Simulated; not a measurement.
Start from LaOF (space group R-3m, No. 166; a = 4.013 Å, c = 20.068 Å (hexagonal axes)). Axes: x lies along a and z along c of the hexagonal cell.

Now apply this change: the symmetric strain tensor [-0.0024 0.0012 0.0002; 0.0012 0.0104 0.0038; 0.0002 0.0038 -0.0039]; the atoms relax in the strained cell.

Levels (PAW): PBEsol (420 eV, no SOC); r2SCAN (500 eV, without spin-orbit coupling).

The geometry is relaxed with PBEsol.

| Quantity | Value |
|---|---|
| PBEsol pressure | -0.49 GPa |
| PBEsol width of the top valence band | 0.69 eV |
| PBEsol gap character | indirect, k = (0.300, -0.300, 0) in the run's primitive reciprocal basis → k = (0.200, -0.100, -0.400) in the run's primitive reciprocal basis |
| PBEsol smallest direct gap | 4.27 eV |

Problem. What does r2SCAN give at this geometry for the pressure, width of the top valence band, gap character and smallest direct gap?

Solution. The pressure grows by 3.396 GPa, from -0.49 GPa to 2.90 GPa; the width of the top valence band drops by 0.03 eV to 0.66 eV; the gap character goes from indirect, k = (0.300, -0.300, 0) in the run's primitive reciprocal basis → k = (0.200, -0.100, -0.400) in the run's primitive reciprocal basis to indirect, k = (0.300, -0.300, 0) in the run's primitive reciprocal basis → k = (0.100, -0.200, -1/2) in the run's primitive reciprocal basis; the smallest direct gap goes up by 0.501 eV to 4.78 eV.

Single points use the geometry relaxed with PBEsol. Their cutoffs differ, which shifts pressures a little. Stability against distortions was not tested. Labels are those of the standard path for the cell's own space group.
